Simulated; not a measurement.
**Amorphous hafnium silicate (Hf$_{18}$O$_{38}$Si)**

The cell was made by melting and quenching with the CHGNet potential and then relaxed with DFT. O atoms were pushed apart under 1.9 Å during the dynamics, to hinder bonds among them. The hot cell started wider than the set density and was brought back towards it in steps. It is the lowest in DFT energy of 2 quenches. It is a model cell: composition and starting density were chosen by hand, and all elements were melted together. No dispersion term was used.

Methods: PBE, scalar-relativistic without spin-orbit coupling; r2SCAN, scalar-relativistic without spin-orbit coupling; HSE06, scalar-relativistic without spin-orbit coupling. Geometry, pressure, stress and energy are those of the PBE run. Its sampling: a 2×2×2 Γ-centred mesh; Fermi-Dirac width 0.02 eV; no spin polarisation. Other functionals are single points at the zone centre (r2SCAN at 500 eV; exact exchange cut at the cell's faces), free to take moments where seeds were set. At PBE the levels at the filled edge of the gap are localised (band-tail or defect states), and the nearest spread-out levels lie 4.2 eV apart at the zone centre.

The number of atoms in the cell comes out as 57. The density (volume relaxed, without dispersion) is 8.72 g/cm³ and the volume per atom comes out as 12.87 Å^3. The pressure on a 2×2×2 Γ-centred mesh is 0.06 GPa and the largest force and stress component on that mesh (the relaxation ran on the zone centre alone) comes out as 0.10 eV/Å and 0.1 GPa. The energy relative to HfO2 (P2_1/c) + HfSiO4 (I4_1/amd) (lowest mix at this level among the phases computed, not always the ambient ones) is 0.203 eV/atom and the level gap on a 2×2×2 Γ-centred mesh (PBE) is 3.75 eV. The level gap at the zone centre (PBE) is 3.78 eV and the level gap at the zone centre (r2SCAN) is 4.23 eV. The level gap at the zone centre (HSE06) comes out as 5.33 eV.

Cut-offs for bonds: Hf-Hf 3.34 Å, Hf-O 2.74 Å, Hf-Si 2.89 Å, O-O 1.58 Å, O-Si 2.12 Å, Si-Si 2.60 Å. Two cations that share two anions don't count as bonded, nor two that share one unless they lie closer than Hf-Hf 3.25 Å, Hf-Si 2.81 Å, Si-Si 2.38 Å.

The mean coordination of Hf by anions is 6.28 (1 with 5, 11 with 6, 6 with 7), the mean coordination of O is 3.08 (5 with 2, 25 with 3, 8 with 4) and the mean coordination of Si by anions is 4.00 (1 with 4). The mean Hf-O bond comes out as 2.152 Å (spread 0.149 Å, 113 counted) and the mean O-Si bond is 1.658 Å (spread 0.019 Å, 4 counted).

Its density started from a set value of 8.61 g/cm³. The quench (nominally 380 K/ps over its main leg) was far faster than any real one, so the model tends to hold more defects than a real film. One small periodic cell is one sample of the glass; other quenches scatter about these values. Volume and shape were free in the relaxation.
